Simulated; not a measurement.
Subject: the surface energy of the Ga(010) slab, the mean of its two faces. Reaction: 32 Ga (Cmce) → cell A.

Cell A: a slab of Ga (Cmce) cut along (010), 32 atoms, square cell of 4.58 Å (21.0 Å²), symmetry Pbcm within 0.02 Å, 29.3 Å thick under 16 Å of vacuum, in-plane vectors held at the crystal's; planes from bottom to top: Ga2 × 16; all atoms within 0.5 Å of the crystal's sites, in a cell too small to show a reconstruction; spin state with PBE: run without spin, k-point mesh 8×8×1.
```xyz
32
Lattice="4.5837 0.0000 0.0000 0.0000 4.5821 0.0000 0.0000 0.0000 45.5050" Properties=species:S:1:pos:R:3 pbc="T T T"
Ga     2.2918     2.6881    14.2772
Ga     2.2918     1.8879    11.8677
Ga     2.2918     0.7751     8.0825
Ga     2.2918     4.1663    10.3615
Ga     0.0000     2.7069    10.3615
Ga     0.0000     1.5160     8.0825
Ga     0.0000     0.4032    11.8677
Ga     0.0000     4.1851    14.2772
Ga     2.2918     2.6772    22.0247
Ga     2.2918     1.9076    19.6108
Ga     2.2918     0.3942    15.7390
Ga     2.2918     4.1989    18.1512
Ga     0.0000     2.6743    18.1512
Ga     0.0000     1.8969    15.7390
Ga     0.0000     0.3835    19.6108
Ga     0.0000     4.1960    22.0247
Ga     2.2918     2.6852    29.7660
Ga     2.2918     1.9079    27.3538
Ga     2.2918     0.3861    23.4803
Ga     2.2918     4.1987    25.8942
Ga     0.0000     2.6745    25.8942
Ga     0.0000     1.9049    23.4803
Ga     0.0000     0.3832    27.3538
Ga     0.0000     4.1880    29.7660
Ga     2.2918     3.0661    37.4225
Ga     2.2918     1.8752    35.1436
Ga     2.2918     0.3970    31.2279
Ga     2.2918     4.1789    33.6374
Ga     0.0000     2.6942    33.6374
Ga     0.0000     1.8941    31.2279
Ga     0.0000     0.4158    35.1436
Ga     0.0000     3.8071    37.4225
```

Reference: Ga (Cmce), 4 atoms in the cell, the relaxed perfect crystal repeated, atoms not moved again, k-point mesh 8×8×10 on the run's own vectors.

Computed with an electronic-structure code (plane waves, PAW), its PAW set soft_1, cutoff 420 eV, 500 eV for r2SCAN. The structures are at rest with PBE, within the held lattices; other levels are single points on them. Neutral cells; Fermi-Dirac smearing of at most 0.10 eV in the solids, energies taken to zero width. The lattices are those relaxed with PBE, so at other levels the solids can be strained, which adds to the spread. Larger cells are relaxed from a start prepared with the learned potential CHGNet, on a coarser mesh till forces fall under 0.03 eV/Å, which some starts already meet. A dispersion term (D3(BJ), or D4 for r2SCAN) was computed beside these levels and is taken off wherever the name lacks it. Space groups of crystals are read within 0.01 Å. Nuclei at rest; no vibrational terms. Cells are local rest points, mostly with their start's symmetry. Values are for these cell sizes.

Question: Estimate the value that r2SCAN returns for this input.

Answer: 1.02 J/m², for 32 Ga (Cmce) → cell A.

Question: What do the other levels give, and how wide is the spread?

Answer: 
| Functional | value (J/m²) | less r2SCAN |
|---|---|---|
| PBE | 0.90 | -0.12 |

The levels shown span 0.12 J/m², from PBE (0.90) to r2SCAN (1.02).

The program is an electronic-structure code.
